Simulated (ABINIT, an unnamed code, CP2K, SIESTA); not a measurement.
**One structure in several programs: YN (Fm-3m, 2 atoms in the cell)**

Self-consistent single point.

```
YN
1.0
    0.00000     2.49170     2.49170
    2.49170     0.00000     2.49170
    2.49170     2.49170     0.00000
Y N
1 1
Direct
  0.00000   0.00000   0.00000
  0.50000   0.50000   0.50000
```

Shared settings, as the unnamed code writes them: kpoints.mp_grid.grid = 6 6 6; scf.occupations.method = gaussian; scf.occupations.width = 0.272 eV. Potentials and cutoffs stand in the table.

```json
[
 {"code": "unnamed code", "model": "LDA (PW92), default PAW files made with PBE", "pressure (GPa)": "-15.11", "cutoff": "default"},
 {"code": "SIESTA", "model": "LDA PW92, numerical atomic orbitals DZP, PseudoDojo LDA standard norm-conserving potentials (rewritten from UPF to PSML)", "pressure (GPa)": "-13.41", "cutoff": "grid 350 Ry"},
 {"code": "ABINIT", "model": "LDA (PW92), norm-conserving pseudopotentials (PseudoDojo nc-sr-04 LDA standard)", "pressure (GPa)": "-14.72", "cutoff": "42 Ha"},
 {"code": "CP2K", "model": "LDA (Pade form), GPW, DZVP-MOLOPT-SR-GTH basis, GTH-PADE potentials (GTH_POTENTIALS)", "pressure (GPa)": "-15.06", "cutoff": "grid 500 Ry"}
]
```

The spread over the programs that give each value: pressure within 1.70 GPa.

SIESTA and CP2K use small atom-centred bases, whose incompleteness enters pressures, forces and empty levels differently from a plane-wave cutoff. The unnamed code's pressure is given at a fixed set of plane waves, as the other plane-wave codes print theirs; with its correction for the finite basis it is -14.73 GPa (the shift of 0.38 GPa shows how far the cutoff is from converged). In the pressure, SIESTA (by 1.50) lies more than 1 GPa from the median of the plane-wave programs.

The starting cell comes from a database of computed structures (which also holds hypothetical and non-ambient phases and stackings), without a prior relaxation at this level. Its lattice was rescaled by a random factor within 2.5 % of one.

Left out of this page: GPAW, Elk and FLEUR (not drawn, or without a comparable value).

Keys are those of the unnamed code.
